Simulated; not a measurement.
End structure of Li on the 1x1 (10-10) surface of wurtzite ZnO (cut with top plane O + Zn), one in a 1x1 cell, started at the site 'hollow O-O-Zn-Zn-Zn':

Host crystal: wurtzite ZnO, with a band gap (PBE, scalar-relativistic without spin-orbit coupling).

```yaml
crystal:
  lattice:
    - [3.27949, 0.00000, 0.00000]
    - [0.00000, 5.29379, 0.00000]
    - [0.00000, 0.00000, 28.50000]
  atoms:
    - { symbol: O, position: [0.50000, 0.37743, 0.33452] }
    - { symbol: Zn, position: [0.50000, 0.03125, 0.34633] }
    - { symbol: O, position: [0.00000, 0.87215, 0.36753] }
    - { symbol: Zn, position: [0.00000, 0.49479, 0.36289] }
    - { symbol: O, position: [0.00000, 0.37176, 0.43285] }
    - { symbol: Zn, position: [0.00000, 0.99599, 0.43628] }
    - { symbol: O, position: [0.50000, 0.87015, 0.46746] }
    - { symbol: Zn, position: [0.50000, 0.49048, 0.46515] }
    - { symbol: O, position: [0.50000, 0.37264, 0.53318] }
    - { symbol: Zn, position: [0.50000, 0.99482, 0.53335] }
    - { symbol: O, position: [0.00000, 0.87194, 0.56760] }
    - { symbol: Zn, position: [0.00000, 0.49181, 0.56593] }
    - { symbol: O, position: [0.00000, 0.37505, 0.63402] }
    - { symbol: Zn, position: [0.00000, 0.99997, 0.63193] }
    - { symbol: O, position: [0.50000, 0.87857, 0.67427] }
    - { symbol: Zn, position: [0.50000, 0.49441, 0.66760] }
    - { symbol: Li, position: [0.00000, 0.86484, 0.71309] }
```

Set-up: 17 atoms, 9.4 Å thick at the start under the adsorbate (thin: gaps and levels are the slab's own); mesh 6x4x1; 0.01 eV smearing; dipole correction on; 8 atoms held, the rest relaxed; held to the start's symmetry, so lower structures may exist; spin-polarised, ending metallic (an odd number of electrons, with partly filled bands) and with about 0.1 μB a cell, a remainder as small as the coarse mesh can resolve and no sign of magnetism; orders that need a larger cell were not tried, no spin-orbit, no U, no dispersion correction. At the end it is bonded to 2 O + 3 Zn. In PBE it is, or lies within 0.03 eV of, the lowest of the starts that converged.

A negative adsorption energy means that the adsorbate is more stable on the surface than in its reference.

### Question
What adsorption energy against an atom of bcc Li does PBE give?

### Answer
-0.62 eV

### Question
Give the change of the step from the bottom to the top vacuum level, against the clean slab at the level PBE.

### Answer
-1.98 eV
